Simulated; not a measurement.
Start of a relaxation of (Hf,Ce)O2 alloy cell CeHfO4 (tetragonal zirconia type start), prepared with a machine-learned potential:

```
CELL_PARAMETERS angstrom
      3.73234     3.72884     0.00643
     -3.78739     3.78469    -0.09176
      0.13954    -0.12252    10.88329
ATOMIC_POSITIONS crystal
  Ce 0.49998 0.02594 0.26101
  Hf 0.49038 0.93990 0.74859
  Hf 0.98710 0.55653 0.25970
  Ce 0.99997 0.47214 0.74398
  Ce 0.01102 0.99333 0.00366
  Hf 0.93844 0.97951 0.51967
  Ce 0.51151 0.50258 0.00235
  Hf 0.43963 0.52374 0.48566
  O  0.23651 0.72592 0.14478
  O  0.22711 0.76830 0.63268
  O  0.80492 0.27461 0.16828
  O  0.75907 0.15916 0.67079
  O  0.21491 0.80332 0.39767
  O  0.25242 0.72871 0.88060
  O  0.71816 0.23771 0.42690
  O  0.80907 0.28555 0.91018
  O  0.31810 0.20155 0.09241
  O  0.21087 0.26999 0.57503
  O  0.75081 0.76603 0.12654
  O  0.71455 0.69653 0.60898
  O  0.26606 0.34275 0.33254
  O  0.29783 0.22089 0.83560
  O  0.72695 0.73789 0.37464
  O  0.73963 0.76719 0.86191
```

Calculation: PBE (plane waves to 420 eV, PAW). Spin–orbit coupling is left out; the runs are not spin-polarised; cerium has no Hubbard term. Its k-point mesh 5×5×2, Fermi–Dirac width 0.01 eV.

Held fixed: nothing of the cell; free forces relaxed under 0.03 eV/Å.

Question: What does it relax into, and how much energy is released?

Answer: The energy falls by 0.083 eV, and the end has space group P2_1.

```
CELL_PARAMETERS angstrom
      3.75180     3.75121     0.00042
     -3.80399     3.80451    -0.15317
      0.21932    -0.21997    10.90618
ATOMIC_POSITIONS crystal
  Ce 0.50483 0.03209 0.26049
  Hf 0.49295 0.93034 0.75129
  Hf 0.99294 0.56797 0.25406
  Ce 0.00483 0.46622 0.74485
  Ce 0.02099 0.99669 0.00157
  Hf 0.92746 0.97460 0.51899
  Ce 0.52099 0.50164 0.00378
  Hf 0.42746 0.52375 0.48635
  O  0.24808 0.73374 0.14293
  O  0.22568 0.76519 0.63262
  O  0.80043 0.28092 0.16787
  O  0.75574 0.15472 0.67392
  O  0.20993 0.80759 0.39696
  O  0.26121 0.72401 0.87981
  O  0.69634 0.22616 0.43268
  O  0.81888 0.28918 0.91290
  O  0.31892 0.20910 0.09245
  O  0.19634 0.27218 0.57266
  O  0.76123 0.77428 0.12554
  O  0.70993 0.69073 0.60839
  O  0.25574 0.34360 0.33143
  O  0.30039 0.21737 0.83748
  O  0.72566 0.73315 0.37273
  O  0.74808 0.76455 0.86242
```
